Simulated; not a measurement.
## OH on the 1x1 (101) surface of anatase TiO2 (cut with top plane O), one in a 2x1 cell, started at the site 'top O #2'

Computed with PBE (plane waves to 420 eV, PAW).

Slab: 38 atoms, 9.4 Å thick at the start under the adsorbate (thin: gaps and levels are the slab's own); k 3x4x1, smearing 0.01 eV, dipole-corrected; 14 atoms held, the rest relaxed; no symmetry held; spin-polarised, ending with about 1.0 μB a cell; orders that need a larger cell were not tried, no spin-orbit, no U, no dispersion correction. At the end it is bonded to Ti. In PBE it is, or lies within 0.03 eV of, the lowest of the starts that converged.

- adsorption energy against H2O(g) − ½ H2(g): 2.29 eV
- gap of the slab on its k-mesh: 0.82 eV
- highest filled level below the top vacuum level: 7.09 eV
- change of the step from the bottom to the top vacuum level, against the clean slab: -0.38 eV
- energy released by relaxation: 4.38 eV
- height of the binding atom over the mean of the host atoms within 0.3 Å of the top one: 1.063 Å
- magnetic moment of the cell: 1.00 μB
- nearest host atoms of the binding atom: Ti at 2.09 Å, O at 2.20 Å, O at 2.70 Å
- largest move of a host atom: 0.16 Å
- note: in the relaxation the adsorbate left its starting site by 1.2 Å
- cost: about 90 core-minutes (a rough figure)

A negative adsorption energy means that the adsorbate is more stable on the surface than in its reference.
